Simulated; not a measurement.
Structures of equal composition on the (100) surface of rock-salt TaC: a layer of Ti, one atom over each C; a layer of Ti, one atom over each Ta. The slabs share one bottom face, and each structure is named by its start. These are constructed structures in small cells; real faces may alloy, dewet or reconstruct in larger ones, and not all known structures of the face are among them. Slabs of about 14 Å with all that they carry, Fermi-Dirac smearing of 0.1 eV. Bottom of the slabs: a bare face, its two planes held. Relaxed from the named starts with such symmetry as they have, on meshes of like density; energies extrapolated to zero smearing; no spin-orbit coupling, no U. Spin-polarised runs, if any, are marked in brackets, and their order is one that fits the cell; the others ran without spin.

Host crystal: rock-salt TaC, a metal or without a clear band gap (PBE).

Calculation: PBE (plane waves to 420 eV, PAW).

Rank these by energy per 1x1 cell (lowest first), as PBE gives it.

a layer of Ti, one atom over each C (0.000 eV), a layer of Ti, one atom over each Ta (2.362 eV)
